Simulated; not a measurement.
Functionals compared on H on the 1x1 (0001) surface of WC-type MoN (cut with top plane N), one in a 2x2 cell, started at the site 'top N', in the program (plane waves, PAW). The structure was relaxed with PBE; the other rows are single points on it, each with its references at the same level. Cutoff 420 eV.

Host crystal: WC-type MoN, a metal or without a clear band gap (PBE).

Set-up: 29 atoms, 8.0 Å thick at the start under the adsorbate (thin: gaps and levels are the slab's own); mesh 6x6x1; 0.1 eV smearing; dipole correction on; 12 atoms held, the rest relaxed; symmetry of the start imposed; no spin, no spin-orbit, no U, no dispersion correction. At the end it is bonded to N. In PBE it is, or lies within 0.03 eV of, the lowest of the starts that converged. These notes are the PBE run's. Adsorption energies are against ½ H2(g). A negative adsorption energy means that the adsorbate is more stable on the surface than in its reference.

```
functional  adsorption energy (eV)  work function of the top face (eV)  change of the work function (eV)           rough cost of the single point
----------  ----------------------  ----------------------------------  --------------------------------  ---------------------------------------
PBE                          -1.63                                5.56                             -1.34                                        –
RPBE                         -1.48                                5.44                             -1.32  about 100 core-seconds (a rough figure)
```

The program is a quantum-chemistry and plane-wave code.
